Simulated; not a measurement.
A periodic model of amorphous W16Si12N24: The frame is taken from the quench, at a set temperature of 300 K (mean kinetic temperature of the stretch 366 K), run with the CHGNet potential and a short-range wall. N atoms were pushed apart under 1.9 Å during the dynamics, to hinder bonds among them. The volume is set by the preparation, not predicted. It is a model cell: composition and starting density were chosen by hand, and all elements were melted together. Formal charges leave 72 electrons over. Levels lie close to the Fermi energy in this frame, and no moments were tried. The stretch lasted under a few ps.

```
W4N6Si3
1.0
    8.32798     0.00000     0.00000
    0.00000     8.32798     0.00000
    0.00000     0.00000     8.32798
W Si N
16 12 24
Direct
  0.74497   0.03506   0.27958
  0.81579   0.50763   0.58356
  0.56823   0.87141   0.99478
  0.80543   0.10338   0.89877
  0.90923   0.82236   0.45430
  0.41913   0.64812   0.61613
  0.24036   0.79376   0.00504
  0.33585   0.11387   0.04844
  0.91936   0.78187   0.91563
  0.52105   0.80325   0.35333
  0.66552   0.24142   0.55201
  0.04962   0.02205   0.17850
  0.20443   0.23656   0.70672
  0.66045   0.91700   0.64375
  0.05781   0.50078   0.80036
  0.16002   0.84728   0.66125
  0.38645   0.97894   0.78162
  0.22348   0.82334   0.32418
  0.35545   0.07015   0.35529
  0.09398   0.01952   0.88411
  0.47181   0.37305   0.80234
  0.98873   0.33889   0.04646
  0.25112   0.40877   0.26086
  0.82773   0.63042   0.18626
  0.46717   0.58849   0.04436
  0.58511   0.29870   0.16600
  0.11127   0.59769   0.47319
  0.01827   0.17297   0.42984
  0.82020   0.09891   0.65150
  0.87735   0.83528   0.18205
  0.39694   0.26482   0.25303
  0.46926   0.19305   0.70449
  0.54506   0.40403   0.99747
  0.30144   0.50932   0.43844
  0.03053   0.37985   0.57075
  0.67957   0.69995   0.53014
  0.71788   0.29338   0.31676
  0.60608   0.65813   0.17783
  0.29463   0.46689   0.74506
  0.92487   0.56860   0.36764
  0.19799   0.06545   0.52183
  0.55202   0.03559   0.43102
  0.58690   0.45635   0.65785
  0.07880   0.27568   0.25162
  0.85494   0.32199   0.88389
  0.94421   0.54865   0.04131
  0.27723   0.56175   0.12572
  0.69992   0.74833   0.84317
  0.17643   0.28379   0.94858
  0.42579   0.70887   0.86211
  0.59843   0.10457   0.07369
  0.96845   0.69295   0.66949
```

Calculation: PBE, scalar-relativistic without spin-orbit coupling (plane waves to 420 eV, PAW). Sampling: one k-point at (1/4, 1/4, 1/4); Fermi-Dirac width 0.1 eV; no spin polarisation. One k-point is coarse where levels lie close to the Fermi energy, as here: forces can move by some tenths of an eV/Å on a denser mesh.

Task: What static pressure (without the ions' kinetic part) does the frame have on this sampling and cutoff?

Result: 11.53 GPa

Task: Which atoms bear the largest forces, and how large is the r.m.s. force component?

Result: N36 (2.84 eV/Å along [-0.52, 0.70, -0.48]), N41 (2.80 eV/Å along [0.07, 0.94, -0.33]), N43 (2.57 eV/Å along [0.89, 0.13, -0.43]), W2 (2.56 eV/Å along [-0.69, 0.04, 0.72]), N38 (2.49 eV/Å along [0.99, -0.13, 0.11]), Si27 (2.46 eV/Å along [0.71, -0.70, 0.05]), Si22 (2.27 eV/Å along [0.14, -0.62, 0.78]), W11 (2.27 eV/Å along [-0.71, -0.53, -0.45]). The r.m.s. component is 0.99 eV/Å.
